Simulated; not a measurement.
**PBE against r2SCAN: Sr, pressure 1.5 GPa**

Take Sr in the fcc (Cu type) structure (space group Fm-3m, No. 225; a = 6.029 Å) as the base.

(Cell as relaxed with PBE.)

Levels (PAW, earlier PAW set): PBE (420 eV, spin-orbit coupling left out); r2SCAN (500 eV, no spin-orbit coupling).

Each level relaxes its own structure.

```tsv
base	PBE	r2SCAN
volume per atom	54.78 Å³	56.75 Å³
lattice parameter a	11.393 bohr	11.528 bohr
band gap	zero	zero
```

Perturbation: cell and atoms relaxed at a pressure of 1.5 GPa.

| quantity | PBE | r2SCAN |
|---|---|---|
| lattice parameter a | 10.995 bohr | 11.114 bohr |
| band gap | zero | zero |

PBE's lattice parameter a lies 0.1184 bohr below r2SCAN's (1.1 %); the two agree on the band gap. Neither level is exact; r2SCAN is the comparison here, not a measurement.

Load acts through the strain it causes; cell and atoms are relaxed under it. Stability against distortions was not tested.
